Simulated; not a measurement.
Data:

End structure of a constructed model of the (111)A surface of zinc-blende InP, In-terminated, 2x2 Si adatom at T4 (bottom of the slab: 3 H on 4 bottom sites):

```
CELL_PARAMETERS angstrom
      8.42871     0.00000     0.00000
     -4.21436     7.29948     0.00000
      0.00000     0.00000    30.50000
ATOMIC_POSITIONS crystal
  P  0.00233 0.99760 0.32273
  P  0.49543 0.99772 0.32269
  P  0.00233 0.50473 0.32273
  P  0.50035 0.50018 0.30566
  In 0.34643 0.19280 0.34495
  In 0.83344 0.16672 0.34563
  In 0.34643 0.65363 0.34495
  In 0.80722 0.65361 0.34531
  P  0.33333 0.16667 0.42982
  P  0.83333 0.16667 0.42982
  P  0.33333 0.66667 0.42982
  P  0.83333 0.66667 0.42982
  In 0.16667 0.33333 0.45802
  In 0.66667 0.33333 0.45802
  In 0.16667 0.83333 0.45802
  In 0.66667 0.83333 0.45802
  P  0.16634 0.33317 0.54335
  P  0.67086 0.34133 0.54274
  P  0.15838 0.82919 0.54272
  P  0.67086 0.82953 0.54274
  In 0.00167 0.00370 0.57391
  In 0.49995 0.99997 0.56070
  In 0.00167 0.49797 0.57391
  In 0.49635 0.49818 0.57370
  P  0.00150 0.00291 0.65985
  P  0.50011 0.00006 0.64394
  P  0.00150 0.49859 0.65985
  P  0.49713 0.49857 0.65969
  In 0.34111 0.15918 0.68473
  In 0.81811 0.15905 0.68482
  In 0.34111 0.68193 0.68473
  In 0.83319 0.66660 0.68739
  H  0.99829 0.00252 0.27602
  H  0.50402 0.00201 0.27597
  H  0.99829 0.49577 0.27602
  Si 0.49992 0.99996 0.72890
```

Set-up: 36 atoms, 14.0 Å thick at the start with caps and adatoms; mesh 3x3x1; 0.025 eV smearing; dipole correction on; 8 atoms held, the rest relaxed; symmetry of the start imposed; spin-polarised, ending with about 0.8 μB a cell, a value that depends on the mesh; orders that need a larger cell were not tried, no spin-orbit, no U. The slab shows no gap on its mesh. In PBE it is, or lies within 0.01 eV a 1x1 cell of, the lowest of the 2 structures of its composition computed so far; subsurface sites and larger cells were not tried.

**Question.** Predict the work function of the top face from PBE.

**Answer.** 3.99 eV
